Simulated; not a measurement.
Density of states of CsSnBr$_{3}$ (Pm-3m) above the conduction band minimum, r2SCAN with spin-orbit coupling, rigid bands run with an electronic-structure code; cell volume 198.0 Å³.

(energy from edge (eV), 10⁻³ states/eV/cell): (0.006, 1.96); (0.031, 6.02); (0.056, 10.9); (0.081, 17.6); (0.106, 26.4); (0.131, 38.3); (0.156, 52.9); (0.181, 70.2); (0.206, 89.8); (0.231, 110); (0.256, 131); (0.281, 156); (0.319, 190); (0.344, 216); (0.369, 244); (0.394, 273); (0.419, 301); (0.444, 333); (0.469, 367); (0.494, 403); (0.519, 498); (0.544, 568); (0.569, 636); (0.594, 708)

Q: What effective density of states at 300 K does this give (∫ g(E) exp(−E/k_BT) dE, both spins, divided by the cell's size)?

A: 7.5e17 cm⁻³, a density-of-states mass of 0.096 mₑ, valleys and band degeneracy included.

Geometry: cell and atoms relaxed with r2SCAN.

CsSnBr3 (Pm-3m): a high-temperature phase held by its symmetry.
